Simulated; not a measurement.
Given:

```
ZrO2
1.0
    3.60017     0.00000     0.00000
    0.00000     3.60017     0.00000
    0.00000     0.00000     5.22516
Zr O
2 4
Cartesian
  0.00000   0.00000   0.00000
  1.80008   1.80008   2.61258
  0.00000   1.80008   1.57680
  0.00000   1.80008   4.18938
  1.80008   0.00000   1.03578
  1.80008   0.00000   3.64836
```

Space group of this cell: P4_2/nmc. The cell is taken as given.

Calculation: r2SCAN (plane waves, PAW).

The current runs along the normal of the first two printed vectors; no spin-orbit coupling. Scaled by the factor s: both lengths across the current (ions clamped). Meshes 8×8×6 and 8×8 across the current in all rows.

```csv
s,mean pressure (GPa),slowest mid-gap decay constant κ (1/Å)
0.98,11.3,?
1.00,-0.1,0.386
1.02,-9.5,0.369
```

Task: Take the slope of the slowest mid-gap decay constant κ against ln s from the two given rows, extrapolate to s = 0.98, and say what the run there gives.

Result: Slope = (0.369 − 0.386) / ln 1.02 = -0.858 1/Å. The line gives 0.386 + (-0.858) × ln 0.98 = 0.403 1/Å. The run gives 0.405 1/Å, 0.002 1/Å over the line, 10 % of the predicted step.
